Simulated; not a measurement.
GaAs (F-43m) under biaxial stress in (111) (compression positive): band gap by PBE with spin-orbit coupling, rigid bands (plane waves, PAW). The unloaded cell, whose axes the loads refer to:

```
GaAs
1.0
    0.00000     2.82931     2.82931
    2.82931     0.00000     2.82931
    2.82931     2.82931     0.00000
Ga As
1 1
Direct
  0.00000   0.00000   0.00000
  0.25000   0.25000   0.25000
```

| biaxial stress in (111) (compression positive) (GPa) | volume per atom (Å³) | band gap (eV) |
|---|---|---|
| -1.2 | 22.92 | 0.27 |
| 0 | 22.65 | 0.39 |
| 1.2 | 22.40 | ? |
| 2.4 | 22.16 | 0.48 |
| 3.6 | 21.94 | 0.50 |

### Question
Fit a straight line to band gap against the load over the rows given, and predict the row at 1.2 GPa.

### Answer
The means are x̄ = 1.200 GPa and ȳ = 0.4100; Σ(x − x̄)(y − ȳ) = 0.6600 and Σ(x − x̄)² = 14.40, so the slope is 45.8 meV per GPa, and the rows given lie within 35 meV of the line. At 1.2 GPa the line gives 0.41 eV; the calculation gives 0.44 eV, 6.8 % from it, so the trend bends or changes character over this range.

 Stresses and pressures are the targets of the relaxation. Gaps are resolved to about 0.01 eV. The structure type is held at every load. Geometry: cell and atoms relaxed with PBEsol.
